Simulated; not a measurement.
Defect migration in tetragonal SrTiO3: interstitial Li, charge state +1. Computed with PBE, PAW (plane waves to 420 eV).

80-site cell at the relaxed PBE lattice, one k-point at (0.250, 0.250, 0.250), smearing 0.01 eV, spin-restricted, no finite-size correction. Static, classical nuclei. The charge state is imposed; whether it is stable for some Fermi level was not computed. Sites that were not tried may lie lower.

Barriers: single points on a 2×2×2 k-point mesh shifted by half a step at the bands' geometries.

The step: a concerted move, in which Li travels most. Atoms about the jump, Cartesian Å from the middle of the jump, before and after:

```
atom     x0     y0     z0     x1     y1     z1
----  -----  -----  -----  -----  -----  -----
Li1   -0.73   0.66  -0.97   0.73  -0.66   0.97
O2    -0.83   0.77   0.93  -0.63   0.68   0.85
O3     1.97   0.52   1.00   2.06   0.68   1.07
O4     0.65   2.00  -0.97   0.85   2.07  -1.05
O5    -0.58  -2.02   1.02  -0.61  -2.00   0.74
O6    -2.06  -0.71  -0.97  -2.24  -0.62  -1.06
Sr7    1.00  -0.97  -1.01   0.72  -0.67  -1.35
Ti8   -2.11  -0.65   0.95  -2.09  -0.68   1.03
Ti9    0.68   2.12   0.94   0.69   2.12   1.04
Sr10   0.70  -0.68   2.94   0.67  -0.70   3.30
Sr11  -2.39   2.40  -1.06  -2.06   2.09  -0.96
O12    2.20  -2.25   0.95   2.07  -2.03   0.99
O13   -0.56   0.50  -2.86  -0.68   0.71  -2.95
O14   -0.62   3.54   1.00  -0.68   3.49   0.79
O15    0.64   2.01   2.98   0.57   2.16   2.90
Ti16  -2.09  -0.64  -3.01  -2.15  -0.68  -2.92
Ti17   0.70  -3.45   0.95   0.69  -3.47   1.03
O18   -2.06  -0.68   2.98  -1.92  -0.74   2.89
Ti19   0.66   2.12  -3.01   0.71   2.16  -2.92
Ti20   3.49  -0.65   0.96   3.51  -0.68   1.04
O21   -3.59   0.56   1.00  -3.44   0.71   1.07
O22    3.51  -0.73  -0.98   3.37  -0.62  -1.05
O23    2.20   0.73  -2.95   2.09   0.71  -3.12
O24   -0.79  -2.25  -2.97  -0.69  -2.07  -2.89
O25    0.68  -3.52  -0.98   0.85  -3.55  -1.06
O26    2.15   3.31   0.99   2.11   3.48   1.00
```

Task: Predict the transition state.

Result: 
```csv
atom,x,y,z
Li1,-0.11,0.12,0.15
O2,-1.02,0.92,1.32
O3,1.78,0.44,0.89
O4,0.46,1.74,-1.01
O5,-0.47,-1.83,0.88
O6,-1.82,-0.47,-1.01
Sr7,0.99,-0.96,-1.41
Ti8,-2.21,-0.64,1.12
Ti9,0.71,2.24,1.08
Sr10,0.70,-0.68,2.94
Sr11,-2.10,2.15,-0.93
O12,2.25,-2.28,0.90
O13,-0.67,0.63,-3.27
O14,-0.55,3.63,0.88
O15,0.85,2.25,2.92
Ti16,-2.01,-0.62,-2.87
Ti17,0.71,-3.36,0.91
O18,-2.28,-0.91,2.93
Ti19,0.70,2.09,-2.86
Ti20,3.43,-0.62,0.93
O21,-3.70,0.50,0.93
O22,3.50,-0.71,-1.06
O23,2.10,0.66,-3.03
O24,-0.70,-2.13,-3.00
O25,0.71,-3.52,-1.05
O26,2.19,3.31,0.75
```
It lies 0.53 eV above the start and 0.45 eV above the end. The saddle point's order was not checked.
